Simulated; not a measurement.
# SiS2 (I-42d, No. 122, 6 atoms in the cell; start COD 1528804; the formula has other measured phases)

These are LDA (PAW) values and carry that method's errors.

Numerical settings: plane-wave cutoff 520 eV, 10×10×10 k mesh, Fermi–Dirac smearing 0.01 eV, scalar-relativistic PAW data made under PBE.

Cell (relaxed at this level):

Space group I-42d (No. 122); a = 5.372 Å, b = 5.372 Å, c = 8.618 Å, α = 90.00°, β = 90.00°, γ = 90.00°

| atom | site | symmetry | x | y | z |
|---|---|---|---|---|---|
| S | 8d | .2. | 0.2330 | 0.2500 | 0.1250 |
| Si | 4a | -4.. | 0.0000 | 0.0000 | 0.0000 |
(The calculation used a cell of 6 atoms; values per cell refer to that cell.)

```yaml
band_gap: 2.62 eV (indirect)
smallest_direct_gap_on_the_k_points_sampled: 2.71 eV
```

Note: the relaxation could not lower the start's symmetry, so a distorted cell can lie lower.

Static lattice: no zero-point or thermal effects.
